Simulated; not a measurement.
# Point defect Al on the Zn site (broken-bond start) in zinc-blende ZnSe

The numbers are results of PBE, PAW (plane waves to 420 eV), not measurements. Cell: 64 sites, 2×2×2 repeats of a cell of 8 atoms; final energies on a 2×2×2 shifted mesh. Sites at the start: the Zn site; only charge −1 started 0.95 Å off site, one bond broken, while charges 0 and +1 started with Al almost on the site. Energies of charged states are corrected for periodic images (point charge plus alignment at distant sites). Dielectric constants: PBE linear response of the host. Host gap at this level: 1.15 eV. A cell of this size leaves errors of a few tenths of an eV. PBE underestimates the host's gap, which shifts levels and can delocalise carriers. Spin–orbit coupling is left out. Each state is the lowest found from its start.

Formation energies E_f are given with the Fermi level at the valence-band maximum. Chemical conditions: Se-rich (Δμ(Zn) = -1.43 eV, Δμ(Al) = -2.11 eV, bounded by Al2Se3 (Cc); only phases computed here count, gases as isolated molecules at 0 K). Reference phases: Al: fcc Al, Zn: hcp Zn.

Charges with a result: +1, 0, −1. Others weren't obtained, and one of them could lie lower, also by skipping a charge.

| charge | moment (μB) | largest move off a lattice site (Å) | image correction with alignment (eV) | E_f, Se-rich (eV) |
|---|---|---|---|---|
| +1 | not spin-polarised | 0.05 | 0.14 | -0.39 |
| 0* | quenched | 0.04 | – | – |
| −1* | not spin-polarised | 0.05 | – | – |

* At this level the carrier isn't localised at the defect: at charge 0 electrons occupy the conduction band; at charge −1 electrons occupy the conduction band. Such a state is shallow or no state of the defect, and this cell gives it no level.

Starting moments that weren't kept: charge 0 began with 1 μB and ended with 0.0.

No other site or start that was run ended lower by more than 0.1 eV.
